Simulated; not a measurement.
An input (PBE/PAW, no SOC):

Input:
```yaml
crystal:
  lattice:
    - [2.8074029421, 0, 0]
    - [1.4037014711, 2.4312822665, 0]
    - [0, 0, 28.7534094212]
  atoms:
    - { symbol: Pt, position: [0.3333333333, -0.1666666667, 0.2608386327] }
    - { symbol: Pt, position: [1, -0.5, 0.3405590885] }
    - { symbol: Pt, position: [1.6666666667, -0.8333333333, 0.4202795442] }
    - { symbol: Pt, position: [2.3333333333, -1.1666666667, 0.5] }
    - { symbol: Pt, position: [3, -1.5, 0.5797204558] }
    - { symbol: Pt, position: [3.6666666667, -1.8333333333, 0.6594409115] }
    - { symbol: Pt, position: [4.3333333333, -2.1666666667, 0.7391613673] }
basis: { ecutwfc: 420, ecutrho_ratio: 4, xc_grid: 2, fft_grid_basis: typed }
kpoints: { mp_grid: { grid: [19, 19, 1] } }
hamiltonian:
  xc: pbe
  dispersion: none
  pseudopotentials: { kind: paw }
scf: { occupations: { method: fermi_dirac, width: 0.05 }, convergence: { dr2_threshold: 0.0000000007 } }
relax: { f_tol: 0.01, max_steps: 50 }
output: { forces: true, stress: true }
checkpoint: { write: state.ck, write_every: 1000 }
```

### Question
Which symmetry and how many k-points will the program report, and about how many plane waves at Γ?

### Answer
Space group P-3m1 (ITA 164) with 12 operations, k-points 40 of 361, and 3889 plane waves at Γ.

No phonon test of stability was made. All final runs are without spin polarisation. The cell was made from Pt in the fcc (Cu type) structure (space group Fm-3m, No. 225) by this change: a free-standing slab of 7 layers (7 atoms, 1 a layer) is cut normal to [111], with 15 Å of vacuum and the in-plane cell held at bulk.
